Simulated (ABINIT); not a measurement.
**Sensitivity of a calculation on Ge₃N₄ (Fd-3m, 14 atoms in the cell) to its settings**

```
CELL_PARAMETERS angstrom
      0.00000     4.07354     4.07354
      4.07354     0.00000     4.07354
      4.07354     4.07354     0.00000
ATOMIC_POSITIONS crystal
  Ge 0.62500 0.62500 0.62500
  Ge 0.12500 0.62500 0.62500
  Ge 0.62500 0.62500 0.12500
  Ge 0.62500 0.12500 0.62500
  Ge 0.00000 0.00000 0.00000
  Ge 0.25000 0.25000 0.25000
  N  0.38316 0.85052 0.38316
  N  0.86684 0.86684 0.86684
  N  0.85052 0.38316 0.38316
  N  0.86684 0.86684 0.39948
  N  0.38316 0.38316 0.85052
  N  0.39948 0.86684 0.86684
  N  0.38316 0.38316 0.38316
  N  0.86684 0.39948 0.86684
```

Base run A: PBE, norm-conserving pseudopotentials (PseudoDojo nc-sr-05 PBE standard) run with ABINIT 10.0.3, self-consistent single point.

Its settings: pseudos = [Ge.upf, N.upf]; ecut = 42 Ha; occopt = 1; ngkpt = 6 6 6; nshiftk = 1; shiftk = 0 0 0; potentials = PseudoDojo nc-sr-05 PBE standard; nband = 64; kptopt = 1; nstep = 60; tolvrs = 1e-12; diemac = 12.

The starting cell comes from a database of computed structures (which also holds hypothetical and non-ambient phases and stackings), without a prior relaxation at this level. Its lattice was rescaled by a random factor within 2.5 % of one. In the base run, with a pressure of about 15 GPa the cell is away from its equilibrium volume at this level.

ΔF is the free energy per atom less that of run A. A dash stands where there is no value to compare (another energy zero or no entropy term, no result, no spin, no clean gap, or a mesh too coarse for one). Absolute energies have different zeros for different potentials, functionals, Hubbard and dispersion terms and are not compared across them.

```tsv
run	change	ΔF (meV/atom)	pressure (GPa)	largest force (eV/Å)	gap on the mesh (eV)	k-points
A	base	0.00	15.30	0.238	2.389	16
B	ixc: default → 15 [RPBE]	–	19.64	0.292	2.527	16
C	ecut: 42 Ha → 25 Ha	2577.3	-276.65	0.163	2.305	16
D	ngkpt: 6 6 6 → 4 4 4	0.46	15.28	0.239	2.375	8
E	nband: 64 → 70	0.00	15.30	0.238	2.389	16
F	ngkpt: 6 6 6 → 2 2 2	56.7	15.19	0.230	2.344	3
G	boxcutmin: default → 2.8284	0.00	15.30	0.238	2.389	16
H	diemix: default → 0.4	0.00	15.30	0.238	2.389	16
I	diemac: 12 → 50; dielng: default → 2 bohr	0.00	15.30	0.238	2.389	16
J	tolvrs: 1e-12 → default; toldfe: default → 1e-08 Ha	0.00	15.30	0.238	2.389	16
K	nline: default → 8	0.00	15.30	0.238	2.389	16
```

Run B against A: The pressure goes from 15.30 to 19.64 GPa, the largest force goes from 0.238 to 0.292 eV/Å and the gap on the mesh goes from 2.389 to 2.527 eV.

Run F against A: The free energy goes up by 56.7 meV/atom, the pressure goes from 15.30 to 15.19 GPa, the largest force goes from 0.238 to 0.230 eV/Å and the gap on the mesh goes from 2.389 to 2.344 eV.

Run I against A: The free energy stays essentially unchanged (within 1 meV/atom), the pressure stays at 15.30 GPa, the largest force stays at 0.238 eV/Å and the gap on the mesh stays at 2.389 eV.
